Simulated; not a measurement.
## ferroelectric LiNbO3: the defect Si on the Nb site (Si_Nb)

These are PBE, PAW (plane waves to 420 eV) values and carry that method's errors. A 2×2×1 supercell of 120 sites was used; the energies come from a 2×2×2 Γ-centred sampling of its zone. Site at the start: the Nb site. Charged cells carry a point-charge image correction with potential alignment at far atoms. Dielectric constants: PBE linear response of the host. Host gap at this level: 3.53 eV. Finite-size and sampling errors can reach tenths of an eV here. Levels are measured in PBE's own, too narrow, gap. Spin–orbit coupling is left out. Each state is the lowest found from its start.

Formation energies E_f are given with the Fermi level at the valence-band maximum. Chemical conditions: Li-rich (Δμ(Nb) = -1.84 eV, Δμ(Si) = -1.74 eV, bounded by LiNbO2 (P6_3/mmc), Li2O (Fm-3m), alpha cristobalite; only phases computed here count, gases as isolated molecules at 0 K); Nb-rich (Δμ(Nb) = -1.00 eV, Δμ(Si) = -1.74 eV, bounded by LiNbO2 (P6_3/mmc), Nb2O5 (C2/c), alpha cristobalite; only phases computed here count, gases as isolated molecules at 0 K); O-rich (Δμ(Nb) = -10.05 eV, Δμ(Si) = -8.35 eV, bounded by Li2O2 (P6_3/mmc), alpha cristobalite; only phases computed here count, gases as isolated molecules at 0 K). Reference phases: Nb: bcc Nb, Si: silicon.

Charges from +1 to −1 were run; one beyond them could lie lower near a band edge.

| charge | moment (μB) | point group | largest move off a lattice site (Å) | image correction with alignment (eV) | E_f, Li-rich (eV) | E_f, Nb-rich (eV) | E_f, O-rich (eV) |
|---|---|---|---|---|---|---|---|
| +1† | not spin-polarised | – | 0.88 | -0.14 | – | – | – |
| 0 | 1.0 | C1 | 0.32 | 0.00 | 3.61 | 4.45 | 2.01 |
| −1 | not spin-polarised | C3 | 0.20 | 0.18 | 4.15 | 4.99 | 2.56 |

† Not settled in this cell, so no level is given: charge +1: carriers not clearly localised.

Point groups are those of the whole cell at tolerances of 0.03 and 0.1 Å ("near" where only the looser one holds); none is given for unsettled states.

Transition levels above the valence-band maximum: ε(0/−1) = 0.55 eV. With a charge missing or unsettled, these needn't be thermodynamic levels.

Flagged in the runs: a host whose relaxation on this sampling wasn't shown to rest, a strain field that reaches the edge of the cell.

All states together cost about 12 core-hours (a rough figure).
